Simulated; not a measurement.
SnSe, response to strain

Take SnSe in the GeS type structure (space group Pnma, No. 62; a = 11.4923 Å, b = 4.1690 Å, c = 4.3846 Å; layered, stacked along the Cartesian x axis) as the base. Axes: x, y, z lie along a, b, c of the conventional cell.

Strains are applied to the cell and any free atomic positions relax; under biaxial strain the out-of-plane vector relaxes too.

Method: PBE-D3(BJ) (PAW; 420 eV plane waves; no SOC), earlier PAW set.

Notes on the quantities. pressure: mean of the normal stresses, compression positive; band gap: an upper bound: an edge found on the path is not a true extremum; the base alone.

```tsv
change	pressure	band gap	shortest interatomic distance
base	0.00 GPa	0.46 eV	2.766 Å
biaxial strain +1.05 %, plane normal [001], relaxed out of plane	-0.38 GPa	0.49 eV	2.765 Å
biaxial strain +4.24 %, plane normal [001], relaxed out of plane	-1.30 GPa	0.35 eV	2.762 Å
isotropic strain −5.52 %	9.7 GPa	zero	2.680 Å
isotropic strain −3.11 %	4.5 GPa	zero	2.725 Å
isotropic strain −1.94 %	2.52 GPa	0.26 eV	2.744 Å
uniaxial strain ε_zz = −5.07 %	2.0 GPa	zero	2.749 Å
```

A case with no gap was solved on a k-mesh chosen for an insulator, which is coarse for it. No phonon test of stability was made. The final runs are not spin-polarised. Under isotropic strain −5.52 % atoms moved by over 0.3 Å (layers or molecules slid or turned), so the response is not a plain elastic one. Gaps under 0.05 eV, about the width of the smearing, are given as zero. The program warned that a D3 coordination switch lies within reach, so dispersion energies are less smooth here. A zero or small gap of SnSe under isotropic strain −5.52 %, SnSe under isotropic strain −3.11 %, SnSe under isotropic strain −1.94 % and SnSe under uniaxial strain ε_zz = −5.07 % can be the functional's error rather than a property of the material.
